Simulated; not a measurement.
V₂AlC (P6_3/mmc), the program with PBEsol, DFPT electron-phonon coupling, linearised Boltzmann equation. Phonon-limited resistivity 49.2 μΩ·cm at 300 K along z (a = (2.88, 0.00, 0.00) Å; b = (-1.44, 2.49, 0.00) Å; c = (0.00, 0.00, 13.02) Å), 72.5 μΩ·cm at 400 K, current-weighted mean free path 7.0 nm, Drude plasma energy 2.30 eV.

### Question
What Drude relaxation time do resistivity and plasma energy imply?

### Answer
ω_p = 3.49e15 s⁻¹, so τ = 1/(ε₀ ω_p² ρ) = 18.8 fs, a damping ħ/τ of 35.0 meV.

### Question
What temperature coefficient of resistance follows, and how does it compare with 1/T?

### Answer
(ρ₄₀₀ − ρ₃₀₀)/(100 K × ρ₃₀₀) = 4.74×10⁻³ K⁻¹, against 1/T = 3.33×10⁻³ K⁻¹ for a resistivity proportional to T. It lies higher because phonons are still being populated at 300 K; impurities would add a constant and lower it.

### Question
Estimate the resistivity of a 40 nm square wire with diffuse walls from ρ ≈ ρ₀(1 + 3ℓ/4d).

### Answer
1 + 0.75 × 7.0/40 = 1.13, so ρ ≈ 55.7 μΩ·cm and a line 1 μm long has 348 Ω. The formula is the free-electron limit for d well above ℓ; grain boundaries add to it.

A metal at this level (no band gap). Only scattering by harmonic phonons is included (no impurities, grain boundaries, electron-electron scattering or thermal expansion). Spin-orbit coupling is left out. Halving the electron mesh (32x32x8) moves the resistivity by up to 7 % at 300 K, the mean free path by up to 8 %. Smearing 0.20 eV; phonons on a 6x6x1 q mesh, which this run doesn't test.

Computed structure with no diffraction record at hand here (it may be known, metastable or hypothetical): V2AlC (P6_3/mmc). Treated as nonmagnetic (a ferromagnetic start lost its moment, other orders weren't tried): V2AlC (P6_3/mmc).
